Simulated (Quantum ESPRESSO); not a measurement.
A self-consistent single point of NbPd2 (Immm, 3 atoms in the cell) with Quantum ESPRESSO

Computed with PBEsol, GBRV 1.5 ultrasoft (PBESOL) pseudopotentials (plane waves; Quantum ESPRESSO).

Input as run:

```fortran
&CONTROL
  calculation = 'scf'
  prefix = 'NbPd2'
  outdir = './work'
  pseudo_dir = './'
  tprnfor = .true.
  tstress = .true.
/
&SYSTEM
  ibrav = 0
  nat = 3
  ntyp = 2
  ecutwfc = 40
  ecutrho = 320
  occupations = 'smearing'
  smearing = 'gaussian'
  degauss = 0.0036749
/
&ELECTRONS
  conv_thr = 1.0d-10
  mixing_beta = 0.7
/
ATOMIC_SPECIES
Nb    92.9064  nb_pbesol_v1.uspp.F.UPF
Pd   106.4200  pd_pbesol_v1.4.uspp.F.UPF
ATOMIC_POSITIONS {angstrom}
Nb    0.00000000    0.00000000    0.00000000
Pd    0.00000000    0.00000000    5.66931756
Pd    0.00000000    0.00000000    2.83576444
K_POINTS {automatic}
9 9 9  0 0 0
CELL_PARAMETERS {angstrom}
  -1.42838900     1.98727900     4.25254100
   1.42838900    -1.98727900     4.25254100
   1.42838900     1.98727900    -4.25254100
```

Log, with long lists cut:

```
     Message from routine setup:
     using ibrav=0 with symmetry is DISCOURAGED, use correct ibrav instead
     G-vector sticks info
     --------------------
     sticks:   dense  smooth     PW     G-vecs:    dense   smooth      PW
     Sum        1895     955    313                31539    11141    2237

     bravais-lattice index     =            0
     lattice parameter (alat)  =       9.2719  a.u.
     unit-cell volume          =     325.8445 (a.u.)^3
     number of atoms/cell      =            3
     number of atomic types    =            2
     number of electrons       =        45.00
     number of Kohn-Sham states=           28
     kinetic-energy cutoff     =      40.0000  Ry
     charge density cutoff     =     320.0000  Ry
     scf convergence threshold =      1.0E-10
     mixing beta               =       0.7000
     number of iterations used =            8  plain     mixing
     Exchange-correlation= SLA  PW   PSX  PSC
                           (   1   4  10   8   0   0   0)

     crystal axes: (cart. coord. in units of alat)
               a(1) = (  -0.291122   0.405030   0.866717 )
               a(2) = (   0.291122  -0.405030   0.866717 )
               a(3) = (   0.291122   0.405030  -0.866717 )

     reciprocal axes: (cart. coord. in units 2 pi/alat)
               b(1) = (  0.000000  1.234475  0.576890 )
               b(2) = (  1.717492  0.000000  0.576890 )
               b(3) = (  1.717492  1.234475  0.000000 )

     ./nb_pbesol_v1.uspp.F.UPF
     Pseudo is Ultrasoft + core correction, Zval = 13.0
     Using radial grid of  887 points,  6 beta functions with:
     Q(r) pseudized with  6 coefficients,  rinner =    1.000   1.000   1.000
                                                       1.000   1.000

     ./pd_pbesol_v1.4.uspp.F.UPF
     Pseudo is Ultrasoft + core correction, Zval = 16.0
     Using radial grid of  887 points,  6 beta functions with:
     Q(r) pseudized with  8 coefficients,  rinner =    1.130   1.130   1.130
                                                       1.130   1.130

     atomic species   valence    mass     pseudopotential
     Nb               13.00    92.90640     Nb( 1.00)
     Pd               16.00   106.42000     Pd( 1.00)

      8 Sym. Ops., with inversion, found

   Cartesian axes

     site n.     atom                  positions (alat units)
         1        Nb     tau(   1) = (   0.0000000   0.0000000   0.0000000  )
         2        Pd     tau(   2) = (   0.0000000   0.0000000   1.1554724  )
         3        Pd     tau(   3) = (   0.0000000   0.0000000   0.5779615  )

     number of k points=   125  Gaussian smearing, width (Ry)=  0.0037

     Number of k-points >= 100: set verbosity='high' to print them.

     Dense  grid:    31539 G-vectors     FFT dimensions: (  54,  54,  54)

     Smooth grid:    11141 G-vectors     FFT dimensions: (  40,  40,  40)

     Initial potential from superposition of free atoms

     starting charge      43.9975, renormalised to      45.0000

     negative rho (up, down):  1.506E-01 0.000E+00

     Self-consistent Calculation

     iteration #  1     ecut=    40.00 Ry     beta= 0.70
     Davidson diagonalization with overlap
     ethr =  1.00E-02,  avg # of iterations =  2.0

     negative rho (up, down):  1.495E-01 0.000E+00

     total energy              =    -512.60259673 Ry
     estimated scf accuracy    <       4.43910271 Ry

     iteration #  2     ecut=    40.00 Ry     beta= 0.70
     Davidson diagonalization with overlap
     ethr =  9.86E-03,  avg # of iterations =  2.4

     negative rho (up, down):  1.542E-01 0.000E+00

     total energy              =    -513.97163088 Ry
     estimated scf accuracy    <      13.80588389 Ry

     iteration #  3     ecut=    40.00 Ry     beta= 0.70
     Davidson diagonalization with overlap
     ethr =  9.86E-03,  avg # of iterations =  2.5

     negative rho (up, down):  1.546E-01 0.000E+00

     total energy              =    -515.17497373 Ry
     estimated scf accuracy    <       0.55048064 Ry

   [... 7 blocks of this kind left out ...]

     iteration # 11     ecut=    40.00 Ry     beta= 0.70
     Davidson diagonalization with overlap
     ethr =  8.31E-12,  avg # of iterations =  2.4

     negative rho (up, down):  1.550E-01 0.000E+00

     total energy              =    -515.30208247 Ry
     estimated scf accuracy    <          1.2E-09 Ry

     iteration # 12     ecut=    40.00 Ry     beta= 0.70
     Davidson diagonalization with overlap
     ethr =  2.71E-12,  avg # of iterations =  1.8

     negative rho (up, down):  1.550E-01 0.000E+00

     End of self-consistent calculation

     Number of k-points >= 100: set verbosity='high' to print the bands.

     the Fermi energy is    18.4394 ev

!    total energy              =    -515.30208247 Ry
     estimated scf accuracy    <          2.8E-12 Ry
     smearing contrib. (-TS)   =      -0.00015555 Ry
     internal energy E=F+TS    =    -515.30192691 Ry

     The total energy is F=E-TS. E is the sum of the following terms:
     one-electron contribution =    -115.52994939 Ry
     hartree contribution      =      91.05281598 Ry
     xc contribution           =     -80.47286511 Ry
     ewald contribution        =    -410.35192840 Ry

     convergence has been achieved in  12 iterations

     negative rho (up, down):  1.550E-01 0.000E+00

     Forces acting on atoms (cartesian axes, Ry/au):

     atom    1 type  1   force =     0.00000000    0.00000000    0.00000000
     atom    2 type  2   force =     0.00000000    0.00000000   -0.00451865
     atom    3 type  2   force =     0.00000000    0.00000000    0.00451865

     Total force =     0.006390     Total SCF correction =     0.000001

     negative rho (up, down):  1.550E-01 0.000E+00
          total   stress  (Ry/bohr**3)                   (kbar)     P=     -102.54
  -0.00063446   0.00000000   0.00000000          -93.33        0.00        0.00
  -0.00000000  -0.00072642   0.00000000           -0.00     -106.86        0.00
  -0.00000000   0.00000000  -0.00073018           -0.00        0.00     -107.41

   JOB DONE.
```

The run converged in 12 iterations.

The starting cell comes from a database of computed structures (which also holds hypothetical and non-ambient phases and stackings), without a prior relaxation at this level. Its lattice was rescaled by a random factor within 2.5 % of one. Spin polarisation is off. With a pressure of about -10 GPa the cell is away from its equilibrium volume at this level.

Cost on one core of a shared machine: roughly 4 min.
